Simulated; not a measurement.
Faces of fcc Ni, ferromagnetic in 1x1 cells, as slabs relaxed from ideal cuts; for each face the lowest of the symmetric, stoichiometric cuts and spin starts that were computed. The slabs keep the symmetry of their cuts; real faces may buckle, or reconstruct in larger cells. No spin-orbit coupling, no Hubbard U.

Calculation: PBE (plane waves to 420 eV, PAW).

```tsv
face	cell area (Å²)	outermost plane spacing of the ideal cut (Å)	γ unrelaxed (J/m²)	γ relaxed (J/m²)	work function, top face (eV)
(100)	6.19	1.76	2.29	2.26	4.91
(110)	8.76	1.24	2.39	2.32	___
(111)	5.36	2.03	1.96	1.95	5.06
(210)	13.85	0.79	2.50	2.43	4.49
(211)	15.17	0.72	2.31	2.26	___
(221)	18.58	0.59	2.24	___	___
(331)	13.50	0.81	2.31	2.25	4.66
```

Problem. What belongs in the gaps?

Solution. 
- (110), work function, top face (eV): 4.52
- (211), work function, top face (eV): 4.77
- (221), γ relaxed (J/m²): 2.19
- (221), work function, top face (eV): 4.75
